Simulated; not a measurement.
The reference is PbTiO3 in the cubic perovskite structure (space group Pm-3m, No. 221; a = 3.9664 Å). Axes: x, y, z lie along the cube axes.

Computed with Kohn–Sham DFT with the PBE functional, run with PAW and 420 eV plane waves, without spin-orbit coupling.

Strains are applied to the cell and any free atomic positions relax; under biaxial strain the out-of-plane vector relaxes too.

One change was made to it. Results:

```json
[
 {"quantity": "band gap", "base": "1.66 eV", "after": "1.62 eV"},
 {"quantity": "energy relative to the base (free energy F)", "base": "0 meV/atom", "after": "+6.8 meV/atom"}
]
```

Q: Which change produced these results?
A) uniaxial strain ε_xx = +2.62 %
B) tensor shear ε_xz = +2.49 %
C) biaxial strain +3.93 %, plane normal [111], relaxed out of plane

A: A, uniaxial strain ε_xx = +2.62 %. For comparison, the energy relative to the base in the other runs: tensor shear ε_xz = +2.49 % gives +9.5 meV/atom; biaxial strain +3.93 %, plane normal [111], relaxed out of plane gives +37 meV/atom.

Spin-orbit coupling, missing from the scalar runs, can matter with Pb. No phonon test of stability was made. All final runs are without spin polarisation. Many cubic perovskites are stable only at high temperature; tilts and polar distortions were not tested. This is not the structure that PbTiO3 has at room temperature and ambient pressure.
